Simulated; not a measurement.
Band offset of ZnS/ZnSe (001) on ZnSe by the potential line-up, from a (001) superlattice of 6 double layers of ZnS and 6 of ZnSe (both in the zinc blende type), in-plane lattice that of ZnSe; the cell holds Zn12S6Se6. Offsets are the edge of ZnSe less that of ZnS.

Levels used, each named beside its values: PBE (plane waves to 420 eV, PAW); r2SCAN (plane waves to 500 eV, PAW); HSE06 (plane waves to 420 eV, PAW); HSE06 with spin-orbit coupling (plane waves to 420 eV, PAW). Geometries and values that name no level are of the first. Values not marked SOC have no spin–orbit coupling; PBE gaps are too small against experiment. Its k-point mesh 6×6×1, Fermi–Dirac width 0.01 eV. HSE06 ran on meshes of its own (4×4×1, 5×5×4, 4×4×3); its edges and gaps are taken over the mesh and over extra points off it, mostly where PBE has its edges.

```
quantity (eV)                                          ZnS   ZnSe
---------------------------------------------------  -----  -----
valence edge over the bulk's mean potential (HSE06)  1.334  0.737
conduction edge over the same (HSE06)                4.123  2.991
```

In the superlattice the mean electrostatic potential energy in ZnSe lies +0.901 eV against that in ZnS (PBE).

**Question.** Work out the offsets and the type of alignment.

**Answer.** Valence: 0.737 − (1.334) + (+0.901) = +0.30 eV. Conduction: 2.991 − (4.123) + (+0.901) = -0.23 eV. The junction is type I (straddling).
